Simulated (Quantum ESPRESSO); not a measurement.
## Input and output of a self-consistent single point for As2O3 (P2_1, 20 atoms in the cell) (Quantum ESPRESSO)

Method of the run: LDA (PZ), GBRV 1.5 ultrasoft (LDA) pseudopotentials (plane waves; Quantum ESPRESSO 7.5).

Input as run:

```fortran
&control
  calculation = 'scf'
  prefix = 'as2o3'
  outdir = './tmp/'
  pseudo_dir = './'
  tprnfor = .true.
  tstress = .true.
/
&system
  ibrav = 0
  nat = 20
  ntyp = 2
  ecutwfc = 40
  ecutrho = 200
  occupations = 'fixed'
  nbnd = 60
/
&electrons
  conv_thr = 1.0d-9
  mixing_beta = 0.7
/
ATOMIC_SPECIES
As    74.9216  as_lda_v1.uspp.F.UPF
O     15.9990  o_lda_v1.2.uspp.F.UPF
ATOMIC_POSITIONS crystal
As    0.379560000    0.795240000    0.915120000
As    0.620440000    0.295240000    0.084880000
As    0.106590000    0.941800000    0.105710000
As    0.893410000    0.441800000    0.894290000
As    0.403620000    0.409360000    0.384750000
As    0.596380000    0.909360000    0.615250000
As    0.131100000    0.370500000    0.564960000
As    0.868900000    0.870500000    0.435040000
O     0.566420000    0.674430000    0.046430000
O     0.433580000    0.174430000    0.953570000
O     0.260090000    0.737330000    0.050120000
O     0.739910000    0.237330000    0.949880000
O     0.965640000    0.644030000    0.077490000
O     0.034360000    0.144030000    0.922510000
O     0.518690000    0.740230000    0.422420000
O     0.481310000    0.240230000    0.577580000
O     0.227510000    0.548020000    0.429940000
O     0.772490000    0.048020000    0.570060000
O     0.981160000    0.186460000    0.409640000
O     0.018840000    0.686460000    0.590360000
K_POINTS automatic
3 6 3  0 0 0
CELL_PARAMETERS angstrom
   8.827240000     0.000000000     0.000000000
   0.000000000     4.612470000     0.000000000
  -2.392521000     0.000000000     8.596732000
```

The program printed (abridged):

```
     Message from routine setup:
     using ibrav=0 with symmetry is DISCOURAGED, use correct ibrav instead
     G-vector sticks info
     --------------------
     sticks:   dense  smooth     PW     G-vecs:    dense   smooth      PW
     Sum        2321    1853    525               112869    80771   12203

     bravais-lattice index     =            0
     lattice parameter (alat)  =      16.6811  a.u.
     unit-cell volume          =    2362.0467 (a.u.)^3
     number of atoms/cell      =           20
     number of atomic types    =            2
     number of electrons       =       112.00
     number of Kohn-Sham states=           60
     kinetic-energy cutoff     =      40.0000  Ry
     charge density cutoff     =     200.0000  Ry
     scf convergence threshold =      1.0E-09
     mixing beta               =       0.7000
     number of iterations used =            8  plain     mixing
     Exchange-correlation= SLA  PZ   NOGX NOGC
                           (   1   1   0   0   0   0   0)

     crystal axes: (cart. coord. in units of alat)
               a(1) = (   1.000000   0.000000   0.000000 )
               a(2) = (   0.000000   0.522527   0.000000 )
               a(3) = (  -0.271038   0.000000   0.973887 )

     reciprocal axes: (cart. coord. in units 2 pi/alat)
               b(1) = (  1.000000 -0.000000  0.278306 )
               b(2) = (  0.000000  1.913777 -0.000000 )
               b(3) = (  0.000000  0.000000  1.026813 )

     ./as_lda_v1.uspp.F.UPF
     Pseudo is Ultrasoft + core correction, Zval =  5.0
     Using radial grid of  875 points,  6 beta functions with:
     Q(r) pseudized with  8 coefficients,  rinner =    1.300   1.300   1.300
                                                       1.300   1.300

     ./o_lda_v1.2.uspp.F.UPF
     Pseudo is Ultrasoft + core correction, Zval =  6.0
     Using radial grid of  737 points,  5 beta functions with:
   [... lines left out ...]
        13        O      tau(  13) = (   0.9446372   0.3365230   0.0754665  )
        14        O      tau(  14) = (  -0.2156756   0.0752595   0.8984203  )
        15        O      tau(  15) = (   0.4041980   0.3867901   0.4113892  )
        16        O      tau(  16) = (   0.3247636   0.1255266   0.5624975  )
        17        O      tau(  17) = (   0.1109798   0.2863552   0.4187129  )
        18        O      tau(  18) = (   0.6179819   0.0250917   0.5551739  )
        19        O      tau(  19) = (   0.8701318   0.0974304   0.3989430  )
        20        O      tau(  20) = (  -0.1411702   0.3586938   0.5749438  )

     number of k points=    20
                       cart. coord. in units 2pi/alat
        k(    1) = (   0.0000000   0.0000000   0.0000000), wk =   0.0370370
        k(    2) = (   0.0000000   0.0000000   0.3422711), wk =   0.0740741
        k(    3) = (   0.0000000   0.3189629   0.0000000), wk =   0.0740741
   [... 17 lines left out ...]

     Dense  grid:   112869 G-vectors     FFT dimensions: (  75,  40,  75)

     Smooth grid:    80771 G-vectors     FFT dimensions: (  72,  36,  72)

     Initial potential from superposition of free atoms

     starting charge     111.9983, renormalised to     112.0000
     Self-consistent Calculation

     iteration #  1     ecut=    40.00 Ry     beta= 0.70
     Davidson diagonalization with overlap
     ethr =  1.00E-02,  avg # of iterations =  2.0

     total energy              =    -702.96480990 Ry
     estimated scf accuracy    <       5.29991902 Ry

     iteration #  2     ecut=    40.00 Ry     beta= 0.70
     Davidson diagonalization with overlap
     ethr =  4.73E-03,  avg # of iterations =  3.1

     total energy              =    -703.99637803 Ry
     estimated scf accuracy    <       9.85142169 Ry

     iteration #  3     ecut=    40.00 Ry     beta= 0.70
     Davidson diagonalization with overlap
     ethr =  4.73E-03,  avg # of iterations =  2.0

     total energy              =    -705.55231638 Ry
     estimated scf accuracy    <       0.14798976 Ry

   [... 12 blocks of this kind left out ...]

     iteration # 16     ecut=    40.00 Ry     beta= 0.70
     Davidson diagonalization with overlap
     ethr =  1.14E-11,  avg # of iterations =  2.0

     total energy              =    -705.69199531 Ry
     estimated scf accuracy    <          2.0E-09 Ry

     iteration # 17     ecut=    40.00 Ry     beta= 0.70
     Davidson diagonalization with overlap
     ethr =  1.81E-12,  avg # of iterations =  3.9
     End of self-consistent calculation

          k = 0.0000 0.0000 0.0000 ( 10069 PWs)   bands (ev):

   -17.3563 -17.2261 -16.7150 -16.5671 -15.9858 -15.8027 -15.1164 -14.9982
   -14.9669 -14.8471 -14.8421 -14.7944  -9.4007  -9.2036  -7.8232  -7.6413
    -6.4653  -6.2258  -4.1079  -3.7731  -3.7575  -3.6421  -3.5620  -3.4785
    -3.2819  -3.1907  -2.8519  -2.2095  -2.0752  -1.6947  -1.5087  -1.2578
    -1.2250  -1.0159  -0.7297  -0.7119  -0.4581  -0.3621  -0.3165  -0.1510
    -0.1503   0.0043   0.1874   0.3913   0.7884   0.9053   0.9077   1.0930
     1.2282   1.3620   1.5010   1.5131   1.6508   1.8187   2.2020   2.5269
     5.9087   6.0883   6.2821   6.4010

          k = 0.0000 0.0000 0.3423 ( 10082 PWs)   bands (ev):

   -17.3487 -17.2346 -16.7136 -16.5700 -15.9807 -15.8058 -15.1162 -14.9962
   -14.9673 -14.8486 -14.8418 -14.7945  -9.3679  -9.2378  -7.8102  -7.6584
    -6.4172  -6.2749  -4.1001  -3.7665  -3.7489  -3.6393  -3.5665  -3.5179
    -3.3180  -3.1968  -2.6620  -2.3300  -2.0692  -1.7881  -1.4987  -1.2392
    -1.1736  -1.0089  -0.8249  -0.7334  -0.4470  -0.3118  -0.2448  -0.1894
    -0.1168   0.0390   0.3147   0.4134   0.7974   0.8463   0.9019   1.0618
     1.1780   1.3078   1.3512   1.4826   1.7084   1.8249   2.2641   2.5702
     6.0336   6.1351   6.1940   6.4205

   [... 18 blocks of this kind left out ...]

     highest occupied, lowest unoccupied level (ev):     2.5702    5.9087

!    total energy              =    -705.69199531 Ry
     estimated scf accuracy    <          1.3E-10 Ry

     The total energy is the sum of the following terms:
     one-electron contribution =    -254.74715323 Ry
     hartree contribution      =     182.42259362 Ry
     xc contribution           =    -334.11266003 Ry
     ewald contribution        =    -299.25477567 Ry

     convergence has been achieved in  17 iterations

     Forces acting on atoms (cartesian axes, Ry/au):

     atom    1 type  1   force =     0.00186980    0.00315764    0.01571251
     atom    2 type  1   force =    -0.00186980    0.00315764   -0.01571251
     atom    3 type  1   force =    -0.00284038   -0.00801359   -0.01072645
   [... lines left out ...]
     atom    8 type  1   force =     0.00433506    0.00740372    0.01053640
     atom    9 type  2   force =    -0.00560675   -0.00350092   -0.00433070
     atom   10 type  2   force =     0.00560675   -0.00350092    0.00433070
     atom   11 type  2   force =     0.00046077    0.00738141   -0.00208633
     atom   12 type  2   force =    -0.00046077    0.00738141    0.00208633
     atom   13 type  2   force =     0.00555336    0.00068502   -0.00789230
     atom   14 type  2   force =    -0.00555336    0.00068502    0.00789230
     atom   15 type  2   force =    -0.00314967   -0.00357879    0.00806036
     atom   16 type  2   force =     0.00314967   -0.00357879   -0.00806036
     atom   17 type  2   force =     0.00188398   -0.00845212    0.00505021
     atom   18 type  2   force =    -0.00188398   -0.00845212   -0.00505021
     atom   19 type  2   force =    -0.00122322   -0.00204693    0.01042257
     atom   20 type  2   force =     0.00122322   -0.00204693   -0.01042257

     Total force =     0.051914     Total SCF correction =     0.000012

          total   stress  (Ry/bohr**3)                   (kbar)     P=      -41.56
  -0.00031961   0.00000000  -0.00000094          -47.02        0.00       -0.14
   0.00000000  -0.00031392   0.00000000            0.00      -46.18        0.00
  -0.00000094   0.00000000  -0.00021411           -0.14        0.00      -31.50

   JOB DONE.
```

The run converged in 17 iterations.

The starting cell comes from a database of computed structures (which also holds hypothetical and non-ambient phases and stackings), without a prior relaxation at this level. With a pressure of about -4 GPa the cell is away from its equilibrium volume at this level.

Cost on one core of a shared machine: roughly 9 min.
